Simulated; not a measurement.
HgSe in the zinc blende structure (space group F-43m, No. 216)

Space group F-43m (No. 216); a = b = c = 6.063 Å, α = β = γ = 90.00°

| atom | site | symmetry | x | y | z |
|---|---|---|---|---|---|
| Hg | 4a | -43m | 0.0000 | 0.0000 | 0.0000 |
| Se | 4d | -43m | 0.7500 | 0.7500 | 0.7500 |
(The calculation used a cell of 2 atoms; values per cell refer to that cell.)

All numbers come from LDA, PAW, 420 eV (without spin-orbit coupling). Settings: 9×9×9 k-points, 0.05 eV Fermi–Dirac smearing.

| Item | Result |
|---|---|
| Volume per atom | 27.86 Å³ |
| Density | 8.33 g/cm³ |
| Band gap | zero |
| Total energy | -9453.029 eV/atom (σ→0; compares only within this code and set-up) |

With Hg present, leaving out spin-orbit coupling can change the band edges. Stability against distortions was not tested. All final runs are without spin polarisation. The gap is zero because the highest filled and lowest empty bands meet in one threefold level at Γ, above the s-like level: the inverted band order of a semimetal, as which HgSe is known.
